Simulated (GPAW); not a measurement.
## How far to go with the k-point mesh: PbTe (I4mm, 2 atoms in the cell)

```yaml
crystal:
  lattice:
    - [0.00000, 3.22031, 3.22031]
    - [3.22031, 0.00000, 3.22031]
    - [3.22031, 3.22031, 0.00000]
  atoms:
    - { symbol: Te, position: [0.50776, 0.50776, 0.49224] }
    - { symbol: Pb, position: [0.00000, 0.00000, 0.00000] }
```

Level of theory: PBE, GPAW PAW datasets PBE (gpaw-data 1.0.1) (plane waves; GPAW 25.7.0).

Base settings: mode = pw; ecut = 600 eV; xc = PBE; kpts = 3 3 3; mesh shift (steps) = 0 0 0; occupations.name = fermi-dirac; occupations.width = 0.05 eV; nbands = -8; convergence.density = 1e-05 e/electron; convergence.energy = 1e-05 eV/electron.

Only quantities that move along the ladder and can be compared are tabulated.

The count of work is k-points × plane waves × bands × iterations; it is no time. 

The starting cell has typed, rounded lattice constants, without a prior relaxation at this level. Its lattice was rescaled by up to half a per cent. One atom was moved a little off its site on purpose. Spin-orbit coupling is off.

```csv
kpts,free energy less the last step's (meV/atom),pressure (GPa),largest difference of a force vector from the last step's (eV/Å),gap on the mesh (eV),count of work / last
2 2 2,851.82,9.88,0.590,0.554,0.011
3 3 3,-25.90,2.29,0.039,1.823,0.013
4 4 4,3.44,2.36,0.047,0.684,0.030
5 5 5,-0.89,2.35,0.018,1.180,0.045
7 7 7,-0.72,2.33,0.005,0.975,0.084
9 9 9,-0.21,2.34,0.003,0.871,0.16
10 10 10,-0.02,2.35,0.003,0.686,0.21
13 13 13,-0.01,2.35,0.001,0.779,0.39
16 16 16,0.00,2.35,0.001,0.686,0.77
19 19 19,0.00,2.35,0.000,0.731,1.0
```

Coarsest kpts that holds the forces within 0.01 eV/Å of the last step, with all finer ones: 7 7 7, at 0.084 of the last step's count of work; the step before is off by 0.018 eV/Å.

Coarsest kpts that holds the free energy within 5 meV/atom of the last step, with all finer ones: 4 4 4, at 0.030 of the last step's count of work; the step before is off by 26 meV/atom.

Coarsest kpts that holds the pressure within 0.2 GPa of the last step, with all finer ones: 3 3 3, at 0.013 of the last step's count of work; the step before is off by 7.5 GPa.

The gap on the mesh jumps up and down from mesh to mesh; it is no smooth measure of convergence.
